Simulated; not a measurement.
The reference is YN in the rock salt structure (space group Fm-3m, No. 225; a = 4.906 Å). Axes: x, y, z lie along the cube axes.

All numbers come from plane-wave PAW DFT at the PBE level (unnamed code 420 eV), no SOC.

Strains are applied to the cell and any free atomic positions relax; under biaxial strain the out-of-plane vector relaxes too.

One change was made to it. Results:

| quantity | base | after |
|---|---|---|
| band gap | 0.21 eV | zero |
| pressure (mean of the normal stresses, compression positive) | 0.0 GPa | 8.6 GPa |
| volume per atom | 14.76 Å³ | 14.12 Å³ |

Q: Which change produced these results?
A. biaxial strain −3.00 %, plane normal [001], relaxed out of plane
B. biaxial strain −2.00 %, plane normal [001], relaxed out of plane
C. biaxial strain −0.50 %, plane normal [001], relaxed out of plane

A: A, biaxial strain −3.00 %, plane normal [001], relaxed out of plane. For comparison, the band gap in the other runs: biaxial strain −2.00 %, plane normal [001], relaxed out of plane gives 0.09 eV; biaxial strain −0.50 %, plane normal [001], relaxed out of plane gives 0.18 eV.

No phonon test of stability was made. All final runs are without spin polarisation. Gaps under 0.05 eV, about the width of the smearing, are given as zero. The zero or small gap of YN can change with the level of theory.
